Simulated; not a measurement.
Take HfC in the rock salt structure (space group Fm-3m, No. 225; relaxed with 0.1 eV smearing) as the base.

```
CELL_PARAMETERS angstrom
      0.00000     2.32565     2.32565
      2.32565     0.00000     2.32565
      2.32565     2.32565     0.00000
ATOMIC_POSITIONS crystal
  Hf 0.00000 0.00000 0.00000
  C  0.50000 0.50000 0.50000
```

Cartesian axes are those of the cell as printed.

All numbers come from PBE (PAW, no spin-orbit coupling).

Base values:

The shortest interatomic distance comes out as 2.326 Å and the pressure comes out as 0.0 GPa.

Perturbation: biaxial strain +1.25 %, plane normal [111], relaxed out of plane (Cartesian); in-plane vectors clamped, the third vector and the atoms free.

**Question.** Estimate the effect on the shortest interatomic distance.

**Answer.** The shortest interatomic distance goes up by 0.014 Å (2.326 Å → 2.340 Å).

**Question.** Estimate the effect on the pressure.

**Answer.** The pressure (mean of the normal stresses, compression positive) goes from zero to -4.1 GPa.

Whether these cells are dynamically stable was not tested. All final runs are without spin polarisation.
